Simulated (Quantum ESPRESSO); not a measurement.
A self-consistent single point of Au (Fm-3m, 1 atom in the cell) with Quantum ESPRESSO.

Method: PBE, GBRV 1.5 ultrasoft (PBE) pseudopotentials (plane waves; Quantum ESPRESSO 7.5).

```
CELL_PARAMETERS angstrom
     -2.11693     0.00000     2.11693
      0.00000     2.11693     2.11693
     -2.11693     2.11693     0.00000
ATOMIC_POSITIONS crystal
  Au 0.00000 0.00000 0.00000
```

Reference input (self-consistent single point, DFT, PBE, plane waves, GBRV 1.5 ultrasoft (PBE) pseudopotentials): ecutwfc = 40 Ry; ecutrho = 320 Ry; occupations = smearing; smearing = gaussian; degauss = 0.0073499 Ry; potentials = {Au: au_pbe_v1.uspp.F.UPF}; K_POINTS = automatic 18 18 18 0 0 0; conv_thr = 1e-11 Ry; mixing_beta = 0.7. This run's input differs from it in these lines:

```diff
@@ -18,3 +18,3 @@
   smearing = 'gaussian'
-  degauss = 0.0073499
+  degauss = 0.02205
 /
@@ -29,3 +29,3 @@
 K_POINTS {automatic}
-18 18 18  0 0 0
+21 21 21  0 0 0
```

Log, with long lists cut:

```
     Self-consistent Calculation

     iteration #  1     ecut=    40.00 Ry     beta= 0.70

---- Real-time Memory Report at c_bands before calling an iterative solver
           116 MiB given to the printing process from OS
            40 MiB allocation reported by mallinfo(arena+hblkhd)
------------------

     Threshold (ethr) on eigenvalues was too large:
     Diagonalizing with lowered threshold

---- Real-time Memory Report at c_bands before calling an iterative solver
           142 MiB given to the printing process from OS
            45 MiB allocation reported by mallinfo(arena+hblkhd)
------------------

   [... lines left out ...]

---- Real-time Memory Report at c_bands before calling an iterative solver
           144 MiB given to the printing process from OS
            47 MiB allocation reported by mallinfo(arena+hblkhd)
------------------

     total energy              =    -114.98701557 Ry
     estimated scf accuracy    <          6.3E-11 Ry

     iteration #  9     ecut=    40.00 Ry     beta= 0.70

---- Real-time Memory Report at c_bands before calling an iterative solver
           144 MiB given to the printing process from OS
            48 MiB allocation reported by mallinfo(arena+hblkhd)
------------------
     End of self-consistent calculation

     the Fermi energy is    13.3293 ev

!    total energy              =    -114.98701557 Ry
     estimated scf accuracy    <          2.1E-13 Ry
     smearing contrib. (-TS)   =      -0.00108864 Ry
     internal energy E=F+TS    =    -114.98592693 Ry

     convergence has been achieved in   9 iterations

     Forces acting on atoms (cartesian axes, Ry/au):

     atom    1 type  1   force =     0.00000000    0.00000000    0.00000000

     Total force =     0.000000     Total SCF correction =     0.000000

          total   stress  (Ry/bohr**3)                   (kbar)     P=      -67.19
  -0.00045677   0.00000000   0.00000000          -67.19        0.00        0.00
   0.00000000  -0.00045677  -0.00000000            0.00      -67.19       -0.00
   0.00000000  -0.00000000  -0.00045677            0.00       -0.00      -67.19

   JOB DONE.
```

The run converged in 9 iterations. Against the reference run the free energy drops by 4.7 meV/atom and the pressure goes from -6.83 to -6.72 GPa.

The starting cell comes from a database of computed structures (which also holds hypothetical and non-ambient phases and stackings), without a prior relaxation at this level. Its lattice was rescaled by a random factor within 2.5 % of one. With a pressure of about -7 GPa the cell is away from its equilibrium volume at this level.

Cost on one core of a shared machine: roughly 60 s.
